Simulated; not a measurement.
Consider SrTiO₃ in the cubic perovskite structure (space group Pm-3m, No. 221; a = 3.854 Å). Axes: x, y, z lie along the cube axes.

All numbers come from LDA (PAW; 420 eV plane waves; no SOC).

For the base:

```
Item                              Value
-----------------------------  --------
Pressure                       0.00 GPa
Shortest interatomic distance  192.7 pm
Band gap                        1.85 eV
```

The change: uniaxial strain ε_zz = +3.00 %, all other strain components held at zero; the atoms keep their centrosymmetric sites, where symmetry makes the forces zero, so Ti cannot move off-centre.

Task: What happens to the pressure, shortest interatomic distance, band gap and energy relative to the base?

Result: The pressure (mean of the normal stresses, compression positive) goes from zero to -5.35 GPa; the shortest interatomic distance stays 192.7 pm; the band gap drops by 0.116 eV (1.85 eV → 1.74 eV); the energy rises by 11 meV/atom.

Whether these cells are dynamically stable was not tested. All final runs are without spin polarisation. Many cubic perovskites are stable only at high temperature; tilts and polar distortions were not tested.
